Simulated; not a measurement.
# bcc Mo (0 0 1) on tetragonal HfO2 (0 0 1), half a monolayer of H at both interfaces (film strained to the substrate, started from cuts of the bulks and a machine-learned relaxation; slabs Hf20O48 and Mo30H4, which can lie off the formulas)

A periodic stack without vacuum, bcc Mo (0 0 1) on tetragonal HfO2 (0 0 1), half a monolayer of H at both interfaces (film strained to the substrate, started from cuts of the bulks and a machine-learned relaxation; slabs Hf20O48 and Mo30H4, which can lie off the formulas): substrate slab Hf20O48, film Mo30H4, surface cells [[0, 2], [-2, 0]] and [[-2, 1], [-1, -2]], film strained by +2.0 and +2.0 %, outermost planes O/O and Mo/Mo as cut, which need not be the usual terminations and can put a slab off its formula.

The start was prepared with a machine-learned potential, and the result is one local minimum, with the in-plane cell held and forces under 0.04 eV/Å; the film can end far from its bulk form.

The numbers are results of PBE (plane waves to 420 eV, PAW), not measurements. Scalar-relativistic, without spin–orbit coupling; the runs are not spin-polarised; PBE gaps are too small against experiment. Its k-point mesh 4×4×1, Fermi–Dirac width 0.05 eV.

* **interface area**: 52.0 Å²
* **period**: 24.56 Å
* **heights between the nearest atoms of the two slabs at the two interfaces**: 0.20 and 0.21 Å
* **Mo–O contacts across the interfaces within 1.22 times the sum of covalent radii**: 28, mean 2.10 Å
* **Hf–Mo contacts across the interfaces within 1.22 times the sum of covalent radii**: 21, mean 3.60 Å

```xyz
102
Lattice="7.2084 -0.0001 0.0815 0.0001 7.2088 0.0106 2.1070 -0.8572 24.5833" Properties=species:S:1:pos:R:3 pbc="T T T"
Hf     1.5192     1.6752     1.7778
Hf     5.0209     1.6138     1.6136
Hf     1.7492     5.1556     1.4205
Hf     5.3576     5.2325     1.9630
Hf     7.4398     3.4719     4.6052
Hf     3.6203     3.3644     4.2622
Hf     7.2821    -0.2678     4.2384
Hf     3.8188    -0.1178     4.5077
O      6.9429     1.4406     0.8152
O      3.3051     0.9552     0.7611
O      6.9972     5.1545     0.7587
O      3.7875     5.3639     0.5367
O      7.3909     1.7094     3.5609
O      3.3755     1.5363     3.3070
O      6.8707     5.0872     3.4419
O      3.7120     5.3401     3.4615
O      1.8549     3.2650     0.3746
O      5.0771     2.9466    -0.0543
O      1.6370    -0.8008    -0.3617
O      5.4827    -0.1920    -0.7679
O      1.7868     3.5741     2.8700
O      4.9955     3.3481     2.5709
O      1.3934    -0.3310     2.4260
O      5.4338    -0.0714     2.7838
Hf     1.9663     2.1978     7.2478
Hf     5.4436     2.1030     6.9211
Hf     1.8413     5.6995     6.8752
Hf     5.5690     5.8169     7.2232
Hf     7.2943     4.0222     9.5837
Hf     3.5989     3.9320     9.9068
Hf     7.1675     0.2841     9.8814
Hf     3.6571     0.3379     9.5947
O      7.4226     2.0655     6.2895
O      3.5990     1.8148     5.9568
O      7.2221     5.4251     5.9811
O      3.8222     5.6694     6.2026
O      7.7558     2.0460     8.9852
O      3.7299     2.2113     8.6594
O      7.3799     5.8539     8.5836
O      4.1631     5.6574     8.9384
O      2.0161     3.7974     5.5479
O      5.4470     3.3638     5.1907
O      1.8596    -0.2196     5.1326
O      5.6242     0.1884     5.5035
O      2.0192     4.0727     8.1906
O      5.8609     3.8495     7.8807
O      2.2865     0.2172     7.8692
O      5.6036     0.4550     8.2188
Hf     1.7901     2.0525    12.4361
Hf     5.4397     2.2117    12.2019
Hf     1.7251     5.6262    12.2571
Hf     5.4182     5.9216    12.6031
O      7.2975     1.6576    11.5645
O      3.5588     2.1491    11.3715
O      7.0704     5.6244    11.2111
O      3.7303     5.3206    11.5755
O      7.5904     1.9958    14.1481
O      3.5095     2.3353    14.8402
O      7.2929     6.0020    13.6859
O      4.1229     5.7071    14.3255
O      1.7110     3.8804    10.8052
O      5.5695     3.4649    10.5109
O      1.9108    -0.0703    10.5623
O      5.3104     0.2752    10.9102
O      1.9473     3.8683    13.3884
O      5.4585     3.8873    13.3044
O      2.4149     0.2252    13.1982
O      5.2108     0.6840    13.6435
Mo     6.7283     3.6331    17.0507
Mo     8.2400     0.7334    17.0431
Mo     3.8653     2.2043    16.9352
Mo     5.3518     6.4894    17.0273
Mo     2.4405     5.1007    16.9440
Mo     6.2825     1.3991    15.4570
Mo     7.3857     5.7821    15.6130
Mo     3.5855     0.2635    15.0371
Mo     4.7737     4.0880    15.3551
Mo     1.6928     3.0531    15.3702
Mo     6.7186     3.6077    20.1345
Mo     8.2039     0.7280    20.1379
Mo     3.8447     2.1833    19.9961
Mo     5.2851    -0.7298    20.1201
Mo     2.4064     5.0618    20.0593
Mo     6.0391     1.4379    18.5617
Mo     7.4729     5.7930    18.6625
Mo     3.1835     0.0088    18.5112
Mo     4.5943     4.3342    18.5317
Mo     1.7141     2.9196    18.4899
Mo     6.6235     3.4290    23.2350
Mo     8.2964     0.7700    23.2952
Mo     3.8084     2.2822    23.0321
Mo     5.5196    -1.1161    23.5802
Mo     2.1115     4.9242    23.2270
Mo     6.0056     1.4268    21.6457
Mo     7.4604     5.8200    21.7176
Mo     3.1515     0.0181    21.6388
Mo     4.5474     4.3115    21.6255
Mo     8.8835     2.9382    21.6700
H      1.9915     6.6923    15.7499
H      7.2117     3.9247    15.2567
H      1.9466     2.4474    23.3882
H      4.7385     0.4711    22.8342
```
